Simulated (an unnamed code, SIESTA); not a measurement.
## Code comparison for TiN2 (P1, 6 atoms in the cell)

Self-consistent single point, at a second geometry (atoms moved at random). First geometry:

```
TiN2
1.0
   -2.17406     2.17406     2.66190
    2.17406    -2.17406     2.66190
    2.17406     2.17406    -2.66190
Ti N
2 4
Direct
  0.25000   0.25000   0.00000
  0.75000   0.75000   0.00000
  0.11252   0.38748   0.50000
  0.88748   0.61252   0.50000
  0.38748   0.88748   0.27496
  0.61252   0.11252   0.72504
```

Second geometry:
```yaml
crystal:
  lattice:
    - [-2.17406, 2.17406, 2.66190]
    - [2.17406, -2.17406, 2.66190]
    - [2.17406, 2.17406, -2.66190]
  atoms:
    - { symbol: Ti, position: [0.24612, 0.25817, 0.00725] }
    - { symbol: Ti, position: [0.75134, 0.75689, 0.99937] }
    - { symbol: N, position: [0.11842, 0.38214, 0.49224] }
    - { symbol: N, position: [0.90147, 0.60420, 0.51178] }
    - { symbol: N, position: [0.39129, 0.88929, 0.27268] }
    - { symbol: N, position: [0.59137, 0.10930, 0.71668] }
```

Shared settings, as the unnamed code writes them: kpoints.mp_grid.grid = 9 9 9; scf.occupations.method = fermi_dirac; scf.occupations.width = 0.1 eV. Potentials and cutoffs stand in the table.

```tsv
code	model	ΔF from the first geometry (meV/atom)	pressure (GPa)	largest force (eV/Å)	cutoff
SIESTA	GGA PBEsol, numerical atomic orbitals TZP, PseudoDojo PBEsol standard norm-conserving potentials (rewritten from UPF to PSML)	34.5	-7.79	2.497	grid 400 Ry
unnamed code	PBEsol, PAW files made with PBE	29.4	-8.09	1.865	default
```

Size of the force on each atom (eV/Å): Sizes of forces hide their directions.

| code | Ti1 | Ti2 | N3 | N4 | N5 | N6 |
|---|---|---|---|---|---|---|
| SIESTA | 1.088 | 0.774 | 0.779 | 2.497 | 0.781 | 1.744 |
| unnamed code | 1.064 | 0.754 | 0.707 | 1.865 | 0.525 | 1.376 |

On the unnamed code's run: spin polarisation is off, so a magnetic state, if there is one, cannot be reached.

The spread over the programs that give each value: ΔF from the first geometry within 5.1 meV/atom; pressure within 0.30 GPa; largest force within 0.632 eV/Å.

SIESTA uses small atom-centred bases, whose incompleteness enters pressures, forces and empty levels differently from a plane-wave cutoff. The unnamed code's pressure is given at a fixed set of plane waves, as the other plane-wave codes print theirs; with its correction for the finite basis it is -7.60 GPa (the shift of 0.49 GPa shows how far the cutoff is from converged).

The starting cell comes from a database of computed structures (which also holds hypothetical and non-ambient phases and stackings), without a prior relaxation at this level. For this run, on top of that: atoms moved at random.

Keys are those of the unnamed code.
